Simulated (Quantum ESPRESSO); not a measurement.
Input and output of a self-consistent single point for MgTe2O5 (Pbcn, 32 atoms in the cell) (Quantum ESPRESSO)

Level of theory: PBEsol, GBRV 1.5 ultrasoft (PBESOL) pseudopotentials (plane waves; Quantum ESPRESSO 7.5).

The input file:

```fortran
&CONTROL
   calculation = 'scf',
   prefix = 'MgTe2O5',
   outdir = './tmp/',
   pseudo_dir = './',
   tprnfor = .true.,
   tstress = .true.,
/
&SYSTEM
   ibrav = 0,
   nat = 32,
   ntyp = 3,
   ecutwfc = 40,
   ecutrho = 200,
   occupations = 'fixed',
   nbnd = 112,
/
&ELECTRONS
   conv_thr = 1.0e-11,
   mixing_beta = 0.7,
/
ATOMIC_SPECIES
Mg    24.3050  mg_pbesol_v1.4.uspp.F.UPF
Te   127.6000  te_pbesol_v1.uspp.F.UPF
O     15.9990  o_pbesol_v1.2.uspp.F.UPF
ATOMIC_POSITIONS {crystal}
Mg    0.000000000    0.441630000    0.250000000
Mg    0.000000000    0.558370000    0.750000000
Mg    0.500000000    0.058370000    0.750000000
Mg    0.500000000    0.941630000    0.250000000
Te    0.865650000    0.154030000    0.491470000
Te    0.134350000    0.845970000    0.508530000
Te    0.634350000    0.345970000    0.991470000
Te    0.365650000    0.654030000    0.008530000
Te    0.365650000    0.345970000    0.508530000
Te    0.634350000    0.654030000    0.491470000
Te    0.134350000    0.154030000    0.008530000
Te    0.865650000    0.845970000    0.991470000
O     0.500000000    0.560980000    0.250000000
O     0.500000000    0.439020000    0.750000000
O     0.000000000    0.939020000    0.750000000
O     0.000000000    0.060980000    0.250000000
O     0.350920000    0.934850000    0.550820000
O     0.649080000    0.065150000    0.449180000
O     0.149080000    0.565150000    0.050820000
O     0.850920000    0.434850000    0.949180000
O     0.850920000    0.565150000    0.449180000
O     0.149080000    0.434850000    0.550820000
O     0.649080000    0.934850000    0.949180000
O     0.350920000    0.065150000    0.050820000
O     0.189690000    0.293470000    0.187290000
O     0.810310000    0.706530000    0.812710000
O     0.310310000    0.206530000    0.687290000
O     0.689690000    0.793470000    0.312710000
O     0.689690000    0.206530000    0.812710000
O     0.310310000    0.793470000    0.187290000
O     0.810310000    0.293470000    0.312710000
O     0.189690000    0.706530000    0.687290000
K_POINTS {automatic}
2 2 3  0 0 0
CELL_PARAMETERS {angstrom}
   7.338059000     0.000000000     0.000000000
   0.000000000    10.746472000     0.000000000
   0.000000000     0.000000000     6.004862000
```

The program printed (abridged):

```
     Message from routine setup:
     using ibrav=0 with symmetry is DISCOURAGED, use correct ibrav instead
     G-vector sticks info
     --------------------
     sticks:   dense  smooth     PW     G-vecs:    dense   smooth      PW
     Sum        4489    3575    995               152707   109283   15879

     bravais-lattice index     =            0
     lattice parameter (alat)  =      13.8669  a.u.
     unit-cell volume          =    3195.5583 (a.u.)^3
     number of atoms/cell      =           32
     number of atomic types    =            3
     number of electrons       =       208.00
     number of Kohn-Sham states=          112
     kinetic-energy cutoff     =      40.0000  Ry
     charge density cutoff     =     200.0000  Ry
     scf convergence threshold =      1.0E-11
     mixing beta               =       0.7000
     number of iterations used =            8  plain     mixing
     Exchange-correlation= SLA  PW   PSX  PSC
                           (   1   4  10   8   0   0   0)

     crystal axes: (cart. coord. in units of alat)
               a(1) = (   1.000000   0.000000   0.000000 )
               a(2) = (   0.000000   1.464484   0.000000 )
               a(3) = (   0.000000   0.000000   0.818317 )

     reciprocal axes: (cart. coord. in units 2 pi/alat)
               b(1) = (  1.000000  0.000000  0.000000 )
               b(2) = (  0.000000  0.682834  0.000000 )
               b(3) = (  0.000000  0.000000  1.222020 )

     ./mg_pbesol_v1.4.uspp.F.UPF
     Pseudo is Ultrasoft, Zval = 10.0
     Using radial grid of  821 points,  7 beta functions with:
     Q(r) pseudized with  8 coefficients,  rinner =    1.200   1.200   1.200
                                                       1.200   1.200

     ./te_pbesol_v1.uspp.F.UPF
     Pseudo is Ultrasoft + core correction, Zval =  6.0
     Using radial grid of  891 points,  5 beta functions with:
   [... lines left out ...]
        29        O      tau(  29) = (   0.6896900   0.3024599   0.6650548  )
        30        O      tau(  30) = (   0.3103100   1.1620243   0.1532627  )
        31        O      tau(  31) = (   0.8103100   0.4297822   0.2558961  )
        32        O      tau(  32) = (   0.1896900   1.0347021   0.5624214  )

     number of k points=     8
                       cart. coord. in units 2pi/alat
        k(    1) = (   0.0000000   0.0000000   0.0000000), wk =   0.1666667
        k(    2) = (   0.0000000   0.0000000   0.4073399), wk =   0.3333333
        k(    3) = (   0.0000000  -0.3414171   0.0000000), wk =   0.1666667
        k(    4) = (   0.0000000  -0.3414171   0.4073399), wk =   0.3333333
        k(    5) = (  -0.5000000   0.0000000   0.0000000), wk =   0.1666667
        k(    6) = (  -0.5000000   0.0000000   0.4073399), wk =   0.3333333
        k(    7) = (  -0.5000000  -0.3414171   0.0000000), wk =   0.1666667
        k(    8) = (  -0.5000000  -0.3414171   0.4073399), wk =   0.3333333

     Dense  grid:   152707 G-vectors     FFT dimensions: (  64,  96,  54)

     Smooth grid:   109283 G-vectors     FFT dimensions: (  60,  90,  48)

     Initial potential from superposition of free atoms

     starting charge     206.7974, renormalised to     208.0000
     Self-consistent Calculation

     iteration #  1     ecut=    40.00 Ry     beta= 0.70
     Davidson diagonalization with overlap
     ethr =  1.00E-02,  avg # of iterations =  2.0

     total energy              =   -1351.49059652 Ry
     estimated scf accuracy    <      10.25793516 Ry

     iteration #  2     ecut=    40.00 Ry     beta= 0.70
     Davidson diagonalization with overlap
     ethr =  4.93E-03,  avg # of iterations =  3.5

     total energy              =   -1352.58061431 Ry
     estimated scf accuracy    <      21.72202141 Ry

     iteration #  3     ecut=    40.00 Ry     beta= 0.70
     Davidson diagonalization with overlap
     ethr =  4.93E-03,  avg # of iterations =  3.0

     total energy              =   -1356.52286417 Ry
     estimated scf accuracy    <       0.95464811 Ry

   [... 11 blocks of this kind left out ...]

     iteration # 15     ecut=    40.00 Ry     beta= 0.70
     Davidson diagonalization with overlap
     ethr =  3.11E-13,  avg # of iterations =  4.0

     total energy              =   -1356.73841780 Ry
     estimated scf accuracy    <          5.7E-11 Ry

     iteration # 16     ecut=    40.00 Ry     beta= 0.70
     Davidson diagonalization with overlap
     ethr =  1.00E-13,  avg # of iterations =  2.1
     End of self-consistent calculation

          k = 0.0000 0.0000 0.0000 ( 13677 PWs)   bands (ev):

   -67.3711 -67.3711 -67.3701 -67.3701 -34.3436 -34.3436 -34.3432 -34.3432
   -34.3431 -34.3431 -34.3419 -34.3419 -34.3406 -34.3406 -34.3263 -34.3263
   -14.2246 -13.9343 -13.7338 -13.4593 -13.3683 -13.3313 -12.7954 -12.6853
   -12.4082 -12.3874 -12.2453 -12.1019 -11.9793 -11.9699 -11.9351 -11.8921
   -11.8540 -11.7958 -11.7048 -11.6245  -5.6785  -5.2941  -5.1254  -4.8804
    -4.7561  -4.2711  -3.3845  -3.3626  -1.3471  -0.9320  -0.8744  -0.5662
    -0.4484  -0.1252  -0.0201  -0.0155   0.1187   0.1493   0.6725   0.7121
     0.7140   0.7942   0.9847   1.0458   1.2189   1.4332   1.4581   1.6656
     1.7196   1.7600   1.8502   2.1327   2.2285   2.5545   2.5696   2.5764
     2.5797   2.6957   2.7142   2.7825   3.0323   3.1786   3.2635   3.3074
     3.3143   3.3628   3.3821   3.5424   3.5501   3.6214   3.7487   3.8286
     3.8350   3.8828   3.9650   4.0062   4.0079   4.0405   4.0647   4.0653
     4.0866   4.3063   4.3820   4.4045   4.5628   4.6825   5.3034   5.8195
     8.0409   8.6898   8.7262   9.0440   9.0845   9.2525   9.3803   9.5008

          k = 0.0000 0.0000 0.4073 ( 13631 PWs)   bands (ev):

   -67.3708 -67.3708 -67.3704 -67.3704 -34.3443 -34.3443 -34.3438 -34.3438
   -34.3427 -34.3427 -34.3415 -34.3415 -34.3367 -34.3367 -34.3296 -34.3296
   -14.0619 -13.8462 -13.7408 -13.6860 -13.2467 -13.2461 -12.9859 -12.9696
   -12.3144 -12.2714 -12.1824 -12.1397 -12.1207 -11.9760 -11.8776 -11.8496
   -11.8291 -11.7614 -11.7424 -11.6499  -5.5388  -5.2717  -5.0055  -4.9032
    -4.5905  -4.3573  -3.6512  -3.5627  -1.0315  -0.9115  -0.7559  -0.6749
    -0.1813   0.0102   0.0789   0.1081   0.1996   0.2482   0.3337   0.4311
     0.6325   0.7995   0.8103   0.8775   1.1674   1.1906   1.2515   1.4411
     1.8131   1.8882   1.9905   2.2014   2.2586   2.5449   2.5515   2.6233
     2.6803   2.9519   2.9953   3.0036   3.1621   3.2738   3.3196   3.3284
     3.4069   3.4367   3.5102   3.5169   3.5712   3.6237   3.6325   3.6363
     3.6795   3.9022   3.9831   4.0556   4.0601   4.1528   4.1574   4.1733
   [... lines left out ...]
     highest occupied, lowest unoccupied level (ev):     5.8195    8.0409
!    total energy              =   -1356.73841780 Ry
   [... lines left out ...]

     convergence has been achieved in  16 iterations

     Forces acting on atoms (cartesian axes, Ry/au):

     atom    1 type  1   force =    -0.00000000   -0.00037153   -0.00000000
     atom    2 type  1   force =     0.00000000    0.00037153    0.00000000
     atom    3 type  1   force =    -0.00000000    0.00037153    0.00000000
     atom    4 type  1   force =    -0.00000000   -0.00037153    0.00000000
     atom    5 type  2   force =     0.04521095   -0.00200019    0.05589561
     atom    6 type  2   force =    -0.04521095    0.00200019   -0.05589561
   [... 21 lines left out ...]
     atom   28 type  3   force =     0.01098424    0.04995054   -0.03053326
     atom   29 type  3   force =     0.01098424   -0.04995054   -0.03053326
     atom   30 type  3   force =    -0.01098424    0.04995054    0.03053326
     atom   31 type  3   force =    -0.01098424    0.04995054   -0.03053326
     atom   32 type  3   force =     0.01098424   -0.04995054    0.03053326

     Total force =     0.331497     Total SCF correction =     0.000001

          total   stress  (Ry/bohr**3)                   (kbar)     P=       54.04
   0.00039849   0.00000000   0.00000000           58.62        0.00        0.00
   0.00000000   0.00048730   0.00000000            0.00       71.68        0.00
   0.00000000   0.00000000   0.00021621            0.00        0.00       31.81

   JOB DONE.
```

The run converged in 16 iterations.

The starting cell comes from a database of computed structures (which also holds hypothetical and non-ambient phases and stackings), without a prior relaxation at this level. Its lattice was rescaled by a random factor within 2.5 % of one. Spin-orbit coupling is off. With a pressure of about 5 GPa the cell is away from its equilibrium volume at this level. Forces in this geometry exceed 1 eV/Å.

Cost on one core of a shared machine: roughly 10 min.
